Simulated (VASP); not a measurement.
# KBr: energy against strain

KBr (rock salt, Fm-3m, 37.617 Å³/atom and stress up to 0.05 GPa in the relaxed cell, cube axes along x, y and z) under a strain ε along a cube axis (axis z), the other axes held. PBE in VASP (plane waves, PAW), 480 eV, 8×8×8 Γ-centred mesh, Gaussian smearing 0.05 eV; ions are relaxed, or left where forces stay under 0.02 eV/Å, within the symmetry of each cell.

Here s stands for strain and y for E less E0.

| strain (%) | E less E0 (meV/atom) |
|---|---|
| -3.00 | ? |
| -1.50 | 1.12 |
| -1.00 | 0.54 |
| -0.50 | 0.17 |
| 0.00 | 0.00 |
| 0.50 | 0.01 |
| 1.00 | 0.19 |
| 1.50 | 0.52 |

Q: Using a parabola, estimate the missing y at s = -3.00 from the other rows, showing the fit.

A: Least squares gives y = 0.000 - 0.1900·s + 0.3648·s². Residuals (row less fit): 0.014, -0.015, -0.016, 0.000, 0.014, 0.015, -0.016; standard error 0.018 (degrees of freedom: 4). Twice the quadratic coefficient over the volume, 2 × 0.3648 meV × 10⁴ × 0.1602 / 37.617 Å³, is the elastic constant C11 = 31.1 ± 0.7 GPa (± standard error of the fit, which holds the terms cut off). At the withheld row, y = 0.000 - 0.1900 × (-3.0) + 0.3648 × (-3.0)² = 3.853 meV/atom. The calculation gives 4.27 meV/atom, 0.417 meV/atom above the prediction (9.8 % of the range of y in the table). The row lies outside the fitted rows, so this is an extrapolation. From the scatter of the fitted rows alone, a prediction at this place has a standard error of 0.070 meV/atom, so the miss is 6.0 times that.

A polynomial of degree 3 through the 12 other runs of the series gives 4.25 there, so most of the miss is curvature that the fit leaves out. Rows are the converged runs of the series near zero and its far end, less any whose ions stayed unrelaxed beside relaxed ones; series whose fitted rows scatter by over a few per cent of the range, as at a crossing or softening among them, aren't shown in this form. Most that stay on the fit to the last digits aren't either.
